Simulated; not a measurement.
# What uniaxial stress, 8 GPa compression along x does to BN

Take BN in the h-BN type structure (space group P6_3/mmc, No. 194; a = 2.506 Å, c = 6.615 Å; layered, stacked along the Cartesian z axis) as the base. Axes: x lies along a and z along c of the hexagonal cell.

Modification: uniaxial stress, 8 GPa compression along x; all other stress components relax to zero.

Calculations: DFT with PBE-D3(BJ), PAW potentials and a 420 eV plane-wave cutoff, no spin-orbit coupling. Γ-centred 15×15×5 mesh, Fermi–Dirac width 0.05 eV.

The space group changes from P6_3/mmc (No. 194) to Cmcm (No. 63) and the shortest interatomic distance decreases by 0.0076 Å (1.447 Å → 1.440 Å). The energy grows by 2.1 meV/atom and the band gap shrinks by 0.03 eV to 4.21 eV. The gap character comes out as indirect, k = (0.400, 0.267, 0) in the run's primitive reciprocal basis → Y and the strain response (xx, yy, zz) amounts to (−0.94, +0.21, −0.07) %. The secant Young's modulus along x comes out as 850 GPa and the mean lateral Poisson ratio comes out as 0.08.

Stability under load was not tested beyond the relaxation. Labels are those of the standard path for the cell's own space group.
